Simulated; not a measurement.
Take CdGa2Te4 (space group I-4, No. 82; a = 6.105 Å, c = 11.788 Å) as the base. Axes: x, y, z lie along a, b, c of the conventional cell.

The values are results of PBEsol (PAW, no spin-orbit coupling), not measurements.

One thing is altered: the cell is compressed by 0.75 % along x with no lateral relaxation, atoms relaxed at fixed cell.

Task: Predict the stress tensor and what it implies for the stiffness.

Result: Stress of the strained cell less that of the base (GPa, compression positive):
```
   0.34    0.00    0.00
   0.00    0.14    0.00
   0.00    0.00    0.20
```

Then −Δσ_ii/ε with ε = -0.0075 gives relaxed-ion elastic constants: C11 ≈ 45 GPa.

Stability against distortions was not tested.
